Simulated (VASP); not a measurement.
## W: energy against strain

W (bcc, Im-3m, 15.735 Å³/atom at rest, cube axes along x, y and z) under an equal strain ε along x and y, with z held. PBEsol in VASP (plane waves, PAW), 480 eV, 20×20×20 Γ-centred mesh, Methfessel-Paxton smearing 0.10 eV; the cell holds one atom, so there are no internal positions to relax.

Here s stands for strain and y for E less E0.

| strain (%) | E less E0 (meV/atom) |
|---|---|
| -1.50 | 17.30 |
| -1.00 | 7.49 |
| -0.50 | 1.77 |
| 0.00 | 0.00 |
| 0.50 | 2.07 |
| 1.00 | 7.84 |
| 1.50 | 17.13 |
| 3.00 | ? |

Fit y of the 7 rows that show it with a parabola. Least squares gives y = 0.008 + 0.0350·s + 7.6490·s². Residuals (row less fit): 0.134, -0.132, -0.133, -0.008, 0.132, 0.148, -0.141; standard error 0.168 (degrees of freedom: 4). Twice the quadratic coefficient over the volume, 2 × 7.6490 meV × 10⁴ × 0.1602 / 15.735 Å³, is the elastic constants 2(C11 + C12) = 1558 ± 15 GPa.

What does the fit predict for y at s = 3.00, and how far is the calculated value from it?

y = 0.008 + 0.0350 × 3.0 + 7.6490 × 3.0² = 68.954 meV/atom. The calculation gives 64.56 meV/atom, 4.394 meV/atom below the prediction (6.8 % of the range of y in the table). The row lies outside the fitted rows, so this is an extrapolation. From the scatter of the fitted rows alone, a prediction at this place has a standard error of 0.641 meV/atom, so the miss is 6.9 times that.

One order more, fitted to all 13 runs of the series, follows each within 0.04, so the miss is the next term of a smooth law. In a metal these values are sensitive to mesh and smearing; energies are taken to zero smearing, stresses follow the free energy. Rows are the converged runs of the series near zero and its far end; series whose fitted rows scatter by over a few per cent of the range, as at a crossing or softening among them, aren't shown in this form. Most that stay on the fit to the last digits aren't either.
